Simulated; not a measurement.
MoTe2 under a change: strain tensor (xx, yy, zz, yz, xz, xy) = (+0.70, −1.58, +0.75, −2.79, −0.73, +1.43) %

The reference is MoTe₂ in the 2H-MoS2 type structure (space group P6_3/mmc, No. 194; a = 3.497 Å, c = 13.697 Å; layered, stacked along the Cartesian z axis). Axes: x lies along a and z along c of the hexagonal cell.

Now apply this change: the symmetric strain tensor [0.0070 0.0143 -0.0072; 0.0143 -0.0158 -0.0279; -0.0072 -0.0279 0.0075]; the atoms relax in the strained cell.

All numbers come from PBE-D3(BJ) (plane waves to 420 eV, PAW, spin-orbit coupling left out), earlier PAW set. k-mesh 11×11×3 (Γ-centred); smearing 0.05 eV (Fermi–Dirac).

The volume per atom decreases by 0.06 Å³, from 24.17 Å³ to 24.11 Å³ and the space group goes from P6_3/mmc (No. 194) to P-1 (No. 2). The energy rises by 13 meV/atom and the pressure (mean of the normal stresses, compression positive) goes from zero to 0.72 GPa. The band gap decreases by 0.027 eV to 0.58 eV and the gap character amounts to indirect, Z → k = (0.182, -0.364, 0) in the run's primitive reciprocal basis. The smallest direct gap goes up by 0.11 eV to 1.14 eV and the largest internal atomic displacement is 0.168 Å. The stress (xx, yy, zz, yz, xz, xy; compression positive) is (-0.18, 2.14, 0.20, 1.21, 0.49, -1.64) GPa.

Final structure:

```yaml
crystal:
  lattice:
    - [3.52118, 0.05000, -0.02535]
    - [-1.71729, 2.95539, -0.07181]
    - [-0.09931, -0.38215, 13.80003]
  atoms:
    - { symbol: Mo, position: [0.33856, 0.68693, 0.74916] }
    - { symbol: Mo, position: [0.66144, 0.31307, 0.25084] }
    - { symbol: Te, position: [0.30084, 0.61147, 0.11872] }
    - { symbol: Te, position: [0.65634, 0.32657, 0.61704] }
    - { symbol: Te, position: [0.69916, 0.38853, 0.88128] }
    - { symbol: Te, position: [0.34366, 0.67343, 0.38296] }
```

Spin-orbit coupling, missing from the scalar runs, can matter with Te. Stability against distortions was not tested. The program warned that a D3 coordination switch lies within reach, so dispersion energies are less smooth here. k-point labels follow each cell's own Brillouin zone.

The program is a first-principles code.
